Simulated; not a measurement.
Periodic model of Si(100) with buckled dimers, 5 layers (cell 7.7 x 15.3 Å; k mesh 2x1x1). Computed with PBE-D3(BJ) (plane waves to 420 eV, PAW). All four sites are spin-polarised, with a total moment of 1 μB. They were relaxed but not checked to be true minima. No spin-orbit coupling. All energies are electronic energies at 0 K, without vibrations.

Relaxed sites of a Sb adatom, with its neighbours in Å:

A. near valley bridge: Si 2.74, Si 2.78
B. near pedestal: Si 2.76, Si 2.81, Si 2.81, Si 2.81
C. near off-row (M): Si 2.61, Si 2.63, Si 2.64
D. near dimer end: Si 2.61, Si 2.61, Si 2.79

Task: Rank these by energy (most stable first), as PBE-D3(BJ) gives it.

Result: C (lowest), B (+0.36 eV), A (+0.52 eV), D (+1.73 eV)
